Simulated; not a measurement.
## (Ti,Sn)O2: SnTiO₄

A 24-atom cell of (Ti,Sn)O2 started in the monoclinic (baddeleyite) structure, site fractions Ti 0.500, Sn 0.500, short-range order +0.71 among the nearest mixed sites of the first mixed sublattice (0 is random, a negative value favours unlike neighbours), space group P2_1/c at the end, an ordered arrangement that its symmetry holds, its cell sheared by up to 10° against the end member's.

All values below come from PBE (plane waves to 420 eV, PAW). Scalar-relativistic, without spin–orbit coupling; the runs are not spin-polarised. Its k-point mesh 2×4×4, Fermi–Dirac width 0.01 eV.

The volume per atom is 11.45 Å³ and the O–Sn bonds (within 1.22 times the sum of covalent radii) comes out as 2.086 Å on average, from 2.051 to 2.113 (24). The O–Ti bonds (within 1.22 times the sum of covalent radii) is 2.015 Å on average, from 1.856 to 2.226 (24) and the check of the structure type is not passed: over a tenth of the atoms count other neighbours than the ideal type within 1.2 times their shortest bond (scaled by covalent radii), so no mixing enthalpy is given. The PBE gap over the mesh and listed points off it comes out as 2.38 eV.

```xyz
24
Lattice="10.1707 0.0000 -0.8628 0.0000 4.6906 0.0000 0.4866 0.0000 5.7167" Properties=species:S:1:pos:R:3 pbc="T T T"
Sn     1.5257     2.3420     3.6892
Ti     6.7713     2.3387     3.3892
Sn     4.0463     2.3485     1.5962
Ti     8.9714     2.3519     1.0333
Sn     4.2896     4.6873     4.4545
Ti     9.2147     4.6840     3.8916
Sn     1.2824     0.0032     0.8308
Ti     6.5280     0.0066     0.5309
O      0.7085     1.0169     5.0339
O      6.0467     1.1251     4.5927
O      4.8634     3.6737     0.2515
O      9.6959     3.5655    -0.1702
O      5.1067     3.3622     3.1098
O      9.9392     3.4704     2.6882
O      0.4652     1.3284     2.1755
O      5.8034     1.2202     1.7343
O      2.5731     3.5884     4.9360
O      7.6650     3.6203     4.4108
O      2.9988     1.1022     0.3494
O      8.0776     1.0703     0.0117
O      3.2421     1.2431     3.2077
O      8.3209     1.2750     2.8701
O      2.3298     3.4475     2.0776
O      7.4217     3.4156     1.5524
```
